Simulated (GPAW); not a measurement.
**Short convergence ladders for a (111) slab of Ge (cut from a parent of space group no. 227; 4 atoms in the cell)**

```
Ge
1.0
    4.02081     0.00000     0.00000
    2.01041     3.48213     0.00000
    0.00000     0.00000    19.74521
Ge
4
Cartesian
  1.50781   0.87053   6.99999
  1.50781   0.87053   9.46230
  3.51821   2.03124  10.28301
  3.51821   2.03124  12.74522
```

Base method: PBE, GPAW PAW datasets PBE (gpaw-data 1.0.1) (plane waves; GPAW).

Base settings: mode = pw; ecut = 600 eV; xc = PBE; kpts = 3 3 1; mesh shift (steps) = 0 0 0; occupations.name = fermi-dirac; occupations.width = 0.01 eV; nbands = -12; convergence.forces = 0.001 eV/Å; symmetry.symmorphic = false.

The count of work is k-points × plane waves × bands × iterations; it is no time. Core times come from one kind of shared machine, to one figure; runs under 30 s give none.

**The vacuum**

The mesh stays at the base's, so the ladder's end is converged at best in this setting alone.

Only quantities that move along the ladder and can be compared are tabulated.

```csv
vacuum between outermost atoms (Å),free energy less the last step's (meV/atom),largest difference of a force vector from the last step's (eV/Å),count of work / last
3.0,-174.59,1.285,0.13
4.0,-45.98,0.446,0.23
5.0,-13.44,0.107,0.23
6.0,-4.66,0.034,0.27
7.0,-1.64,0.012,0.25
8.0,-0.57,0.003,0.37
10.0,-0.08,0.000,0.40
12.0,-0.04,0.001,0.45
14.0,-0.03,0.002,0.64
17.0,-0.02,0.001,0.56
20.0,-0.02,0.001,0.72
25.0,-0.03,0.000,0.89
30.0,0.00,0.000,1.0
```

Smallest vacuum between outermost atoms (Å) that holds the forces within 0.01 eV/Å of the last step, with all finer ones: 8.0, at 0.37 of the last step's count of work; the step before is off by 0.012 eV/Å.

Smallest vacuum between outermost atoms (Å) that holds the free energy within 2 meV/atom of the last step, with all finer ones: 7.0, at 0.25 of the last step's count of work; the step before is off by 4.7 meV/atom.

**The k-point mesh**

Only quantities that move along the ladder and can be compared are tabulated.

```csv
kpts,free energy less the last step's (meV/atom),largest difference of a force vector from the last step's (eV/Å),count of work / last,core time / last (rough)
2 2 1,119.90,0.269,0.048,–
3 3 1,161.01,0.321,0.072,–
4 4 1,36.16,0.086,0.069,–
5 5 1,11.62,0.040,0.090,–
6 6 1,9.15,0.005,0.11,–
7 7 1,1.36,0.008,0.16,–
8 8 1,2.46,0.016,0.17,–
9 9 1,-0.46,0.005,0.20,–
11 11 1,0.18,0.007,0.28,0.3
13 13 1,0.94,0.012,0.43,0.6
15 15 1,-1.15,0.004,0.40,0.4
18 18 1,-0.47,0.007,0.64,0.8
21 21 1,-0.05,0.005,0.83,0.8
24 24 1,0.00,0.000,1.0,1
```

Coarsest kpts that holds the forces within 0.02 eV/Å of the last step, with all finer ones: 6 6 1, at 0.11 of the last step's count of work; the step before is off by 0.040 eV/Å.

Coarsest kpts that holds the free energy within 5 meV/atom of the last step, with all finer ones: 7 7 1, at 0.16 of the last step's count of work; the step before is off by 9.2 meV/atom.

**The plane-wave cutoff**

The mesh stays at the base's, so the ladder's end is converged at best in this setting alone.

Only quantities that move along the ladder and can be compared are tabulated.

| ecut | free energy less the last step's (meV/atom) | largest difference of a force vector from the last step's (eV/Å) | count of work / last |
|---|---|---|---|
| 300 eV | 3.79 | 0.009 | 0.13 |
| 360 eV | 5.61 | 0.003 | 0.20 |
| 420 eV | 3.96 | 0.001 | 0.23 |
| 510 eV | 2.96 | 0.002 | 0.37 |
| 600 eV | 2.11 | 0.003 | 0.52 |
| 720 eV | 1.05 | 0.003 | 0.49 |
| 900 eV | 0.18 | 0.002 | 0.82 |
| 1200 eV | 0.00 | 0.000 | 1.0 |

Coarsest ecut that holds the free energy within 5 meV/atom of the last step, with all finer ones: 420 eV, at 0.23 of the last step's count of work; the step before is off by 5.6 meV/atom.

On the base run: the starting cell has typed, rounded lattice constants, without a prior relaxation at this level. The slab is cut from that crystal, and its faces are unrelaxed. The cut runs through the bilayers, so each outermost atom keeps one bond and has three dangling ones, unlike the usual (111) face with one dangling bond per surface atom. Its lattice was rescaled by up to half a per cent. Spin polarisation is off, though cut faces can carry moments; the slab shows no gap. Without a gap this mesh is coarse (it stands for a supercell whose shortest in-plane vector is 12 Å).
